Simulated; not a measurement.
**Effect of uniaxial strain ε_yy = +2.87 % on GaAgS2**

Start from GaAgS₂ in the chalcopyrite structure (space group I-42d, No. 122; a = 5.651 Å, c = 10.499 Å). Axes: x, y, z lie along a, b, c of the conventional cell.

The change: uniaxial strain ε_yy = +2.87 %, all other strain components held at zero; the atoms relax in the strained cell.

Calculations: plane-wave PAW DFT at the PBEsol level (unnamed code 420 eV), no spin-orbit coupling. Γ-centred 8×8×8 mesh, Fermi–Dirac width 0.05 eV.

```tsv
quantity	base	changed	shift
volume per atom	20.96 Å³	21.56 Å³	+0.60 Å³
space group	I-42d (No. 122)	I2_12_12_1 (No. 24)	–
shortest interatomic distance	228.9 pm	230.5 pm	+1.6 pm
energy relative to the base (free energy F)	0 meV/atom	+4.9 meV/atom	+4.9 meV/atom
band gap	0.93 eV	0.85 eV	-0.08 eV
gap character	direct at Γ	direct at Γ	–
electron mass	0.12 mₑ along c, 0.14 mₑ across (at Γ)	0.11 mₑ along z, 0.13 mₑ across (at Γ)	–
hole mass	0.14 mₑ along c, 1.1 mₑ across (at Γ)	1.2 mₑ along x, 1.2 mₑ along y, 0.14 mₑ along z (at Γ)	–
valence-band top at Γ (three highest levels, from the VBM)	0.00, -0.26, -0.26 eV	0.00, -0.22, -0.33 eV	–
largest internal atomic displacement	–	0.022 Å	–
stress (xx, yy, zz, yz, xz, xy; compression positive)	–	(-1.68, -2.58, -1.64, 0.00, 0.00, 0.00) GPa	–
```

Effective masses come from finite differences of ±0.01 Å⁻¹. Whether these cells are dynamically stable was not tested. k-point labels follow each cell's own Brillouin zone.
